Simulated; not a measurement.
# OsSb2, pressure series

Start from OsSb$_{2}$ (space group Pnnm, No. 58).

```
OsSb2
1.0
    5.95457     0.00000     0.00000
    0.00000     6.68810     0.00000
    0.00000     0.00000     3.20450
Sb Os
4 2
Direct
  0.31890   0.85764   0.50000
  0.68110   0.14236   0.50000
  0.81890   0.64236   0.00000
  0.18110   0.35764   0.00000
  0.50000   0.50000   0.50000
  0.00000   0.00000   0.00000
```

Cell and atoms are relaxed at each pressure.

Levels (PAW): PBEsol (420 eV, no SOC); HSE06 (420 eV, no spin-orbit coupling).

Band gaps by level, all at the geometries relaxed with PBEsol:

```
case               PBEsol       HSE06
----------------  -------  ----------
base              0.33 eV     0.86 eV
pressure 0.3 GPa  0.33 eV     0.86 eV
pressure 0.7 GPa  0.33 eV     0.86 eV
pressure 1.5 GPa  0.33 eV  (withheld)
```

What belongs in the blanks?


- pressure 1.5 GPa, HSE06: 0.87 eV

Single points use the geometry relaxed with PBEsol. HSE06 gaps are upper bounds (no full band path). With Os and Sb present, leaving out spin-orbit coupling can change the band edges. Load acts through the strain it causes; cell and atoms are relaxed under it. Stability against distortions was not tested.
